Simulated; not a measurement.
(SrO)n/(LiCl)m (110) superlattices, rock salt type

Atoms and period relaxed at a fixed in-plane lattice; gaps on the mesh and listed points. Materials are held in the type named, stable or not.

The numbers are results of PBE (plane waves to 420 eV, PAW), not measurements. Scalar-relativistic, without spin–orbit coupling; PBE gaps are too small against experiment.

| n/m | in-plane lattice | period (Å) | PBE gap (eV) |
|---|---|---|---|
| 3/5 | LiCl | 15.05 | 3.33 |
| 5/11 | LiCl | 29.64 | 3.38 |
| 12/4 | LiCl | 29.80 | 3.24 |
| 14/2 | LiCl | 29.79 | 3.24 |
| 7/7 | SrO | … | 3.35 |

Task: Some entries are withheld; supply them.

Result: 
- 7/7, period (Å): 25.92
